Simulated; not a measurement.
Consider Mg2Ge in the anti-fluorite structure (space group Fm-3m, No. 225; a = 6.421 Å). Axes: x, y, z lie along the cube axes.

Computed with PBE (PAW, no SOC).

Now apply this change: uniaxial strain ε_xx = +2.00 %, all other strain components held at zero; the atoms relax in the strained cell.

**Question.** Predict the stress tensor and what it implies for the stiffness.

**Answer.** Stress of the strained cell less that of the base (GPa, compression positive):
```
  -2.05    0.00    0.00
   0.00   -0.38    0.00
   0.00    0.00   -0.38
```

Then −Δσ_ii/ε with ε = 0.0200 gives secant stiffness values (nonlinear terms included at this strain): C11 ≈ 103 GPa, C12 ≈ 19 GPa and C13 ≈ 19 GPa.

No phonon test of stability was made.
